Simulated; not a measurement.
**(Ga,Al)2O3 alloys, beta-gallia start, 40-atom cells**

Cells and atoms relaxed. Order is of the mixed sites (0 random, negative unlike neighbours favoured); cells of high symmetry are ordered arrangements. Enthalpies are against end members in the beta-gallia type. Al2O3 need not be stable in the beta-gallia type, so that mixing against the stable forms can cost more.

The numbers are results of PBE (plane waves to 420 eV, PAW), not measurements. Spin–orbit coupling is left out; PBE gaps are too small against experiment.

```tsv
site fractions	space group	order in the first shell	volume (Å³/atom)	mixing enthalpy (meV a site of the first mixed sublattice)	PBE gap (eV)
(1) Ga 0.125, Al 0.875	P1	0.00	___	9	3.95
(2) Ga 0.250, Al 0.750	P1	0.00	9.98	14	3.53
(3) Ga 0.250, Al 0.750	P2/c	-0.17	9.92	-6	3.62
(4) Ga 0.375, Al 0.625	P1	0.00	10.18	34	3.34
(5) Ga 0.500, Al 0.500	P1	0.00	10.27	12	2.91
(6) Ga 0.500, Al 0.500	P2/m	+0.50	10.30	25	2.72
(7) Ga 0.500, Al 0.500	P2/c	-0.38	10.29	14	3.03
(8) Ga 0.500, Al 0.500	P1	-0.19	10.32	26	3.03
(9) Ga 0.625, Al 0.375	P1	0.00	10.46	19	2.67
(10) Ga 0.625, Al 0.375	P1	-0.27	10.46	15	2.76
(11) Ga 0.625, Al 0.375	P1	+0.27	10.47	21	2.61
(12) Ga 0.750, Al 0.250	P1	0.00	10.60	6	___
(13) Ga 0.750, Al 0.250	P1	0.00	10.63	13	2.45
(14) Ga 0.875, Al 0.125	P1	0.00	10.79	8	2.24
```

Problem. Some entries are withheld; supply them.

Solution. 
- (12) Ga 0.750, Al 0.250, PBE gap (eV): 2.48
- (1) Ga 0.125, Al 0.875, volume (Å³/atom): 9.81
